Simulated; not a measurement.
ZnInGaO4: response to strain

The parent structure is an ordered model of ZnInGaO₄ (space group R3m, No. 160): Ga and Zn sit on separate sites here, while in the real crystal they are mixed on shared ones.

```
CELL_PARAMETERS angstrom
      1.67799     0.96879     8.70467
     -1.67799     0.96879     8.70467
      0.00000    -1.93758     8.70467
ATOMIC_POSITIONS crystal
  In 0.99692 0.99692 0.99692
  Ga 0.21295 0.21295 0.21295
  Zn 0.78119 0.78119 0.78119
  O  0.13648 0.13648 0.13648
  O  0.87897 0.87897 0.87897
  O  0.28877 0.28877 0.28877
  O  0.70472 0.70472 0.70472
```

Cartesian axes are those of the cell as printed.

Strains are applied to the cell and any free atomic positions relax; under biaxial strain the out-of-plane vector relaxes too.

Calculations: PBE, no SOC, earlier PAW set.

Computed cases, in order: biaxial strain −3.73 %, plane normal [001], relaxed out of plane; biaxial strain −1.21 %, plane normal [001], relaxed out of plane; biaxial strain −0.54 %, plane normal [001], relaxed out of plane; the unstrained base; biaxial strain +4.09 %, plane normal [001], relaxed out of plane.

### Question
Between which two neighbouring cases does the gap turn between direct and indirect?

### Answer
Between the unstrained base (1.11 eV, direct at Γ) and biaxial strain +4.09 %, plane normal [001], relaxed out of plane (0.84 eV, indirect, H₀–L (60 % along) → Γ). The whole series: biaxial strain −3.73 %, plane normal [001], relaxed out of plane: 1.12 eV, direct at Γ; biaxial strain −1.21 %, plane normal [001], relaxed out of plane: 1.12 eV, direct at Γ; biaxial strain −0.54 %, plane normal [001], relaxed out of plane: 1.12 eV, direct at Γ; the unstrained base: 1.11 eV, direct at Γ; biaxial strain +4.09 %, plane normal [001], relaxed out of plane: 0.84 eV, indirect, H₀–L (60 % along) → Γ.

Whether these cells are dynamically stable was not tested.
